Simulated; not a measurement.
MgSe under load (space group P6_3mc), PBEsol with spin-orbit coupling, rigid bands. Condition of this run: biaxial stress xx = yy = 1 GPa (compression positive) (the target of the relaxation). Band gap 2.48 eV, N_c = 2.16e18 cm⁻³ and N_v = 4.85e19 cm⁻³ at 300 K, conductivity masses along z (a = (4.16, 0.00, 0.00) Å; b = (-2.08, 3.61, 0.00) Å; c = (0.00, 0.00, 6.87) Å) of 0.185 mₑ (electrons) and 2.21 mₑ (holes). Take k_BT = 0.02585 eV.

Task: What built-in voltage has an abrupt junction with N_A = 1e17 and N_D = 1e17 cm⁻³, all dopants ionised?

Result: V_bi = E_g/e − (k_BT/e) ln(N_c N_v/(N_A N_D)) = 2.48 − 0.02585 × 9.26 = 2.24 V, for the computed gap.

Task: Find the intrinsic carrier density and the intrinsic Fermi level.

Result: n_i = √(N_c N_v) exp(−E_g/2k_BT) = 1.02e19 × exp(−47.97) = 1.5e-2 cm⁻³. The level lies (k_BT/2) ln(N_v/N_c) = 40 meV from mid-gap (positive towards the conduction band). Each 0.1 eV added to the gap lowers n_i by a factor of 6.9.

Task: A film of it is 3 nm thick, with its normal along the direction named. Estimate the confinement energies in an infinite well.

Result: ħ²π²/(2m t²) = 0.376 eV·nm²/(m/mₑ × t²) gives 226 meV for electrons and 18.9 meV for holes, so the gap would widen to about 2.72 eV. Finite barriers and nonparabolic bands lower this, and with several valleys or bands the heaviest mass along the normal sets the lowest level, not this average.

Rigid bands with the computed gap; masses take one relaxation time for all states.
